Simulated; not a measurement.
Abridged output:

```
Pseudopotential: C, paw, valence charge 4
Pseudopotential: Ta, paw, valence charge 13
Crystal: 2 atoms, lattice volume = 22.841 Å³
Basis set: ecut = 500 eV, 561 PW (Γ), exchange–correlation on 96×96×96 points (64 copies of the dense FFT grid, shifted against one another)
Bands: 13, of which v1, the nominal top of the filled ones, is band 9 counted from 1 (8 counted from 0)
Symmetry: 48 space group operations
k-points: 328 of 10648
Functional: x = r2scan, c = r2scan; τ floored in thin density (d = 2e-4 eV/Å³)
SCF iter   1: F=—  HF=-10198.850664 eV  |F-HF|=—  |Δ(HF+E_count)|=         —  Δρ=1.00e-1  dr2=3.29e0  dr2_τ=4.51e-1  ethr=3.10e-3  ⟨swp⟩=5.3  Hψ=20760  notcnv=0
SCF iter   2: F=—  HF=-10198.214125 eV  |F-HF|=—  |Δ(HF+E_count)|=   6.37e-1  Δρ=3.75e-2  dr2=3.55e-1  dr2_τ=8.10e-2  ethr=3.10e-3  ⟨swp⟩=2.0  Hψ=9692  notcnv=0  defer=4
SCF 1 converged in 8 iterations: F = -10198.215163 eV  dr2 = 6.33e-11
SCF converged after 8 iterations
Free energy (F): -10198.215163 eV
Internal energy: -10198.195198 eV  (E = F + TS)
E sigma→0 (E₀):  -10198.205180 eV
Entropy (-TS):   -0.019964 eV (-9.982 meV/atom)
Fermi energy:    19.296289 eV
--- Forces (eV/Å), atoms counted from 1 ---
  atom   1  C     -0.00000000     0.00000000     0.00000000
  atom   2  Ta     0.00000000    -0.00000000     0.00000000
--- Stress (GPa, compression-positive) ---
       -8.806859       0.000000       0.000000
       -0.000000      -8.806859      -0.000000
       -0.000000      -0.000000      -8.806859
  P = ⅓ Tr σ = -8.8069 GPa (-88.069 kbar)
```

**Question.** What was computed, and what are the main results?

**Answer.** TaC, 2 atoms in the cell, with r2SCAN (plane waves to 500 eV, PAW, no spin-orbit coupling), earlier PAW set. The last SCF converged to F = -10198.215163 eV, or -5099.1076 eV per atom, at a pressure of -8.81 GPa. The total energy compares only with runs of the same code, potentials and settings.

Single points use the geometry relaxed with PBEsol. The cells carry an imposed strain or load. Stability against distortions was not tested. All final runs are without spin polarisation. The cell was made from TaC in the rock salt structure (space group Fm-3m, No. 225) by this change: isotropic strain +1.44 %.
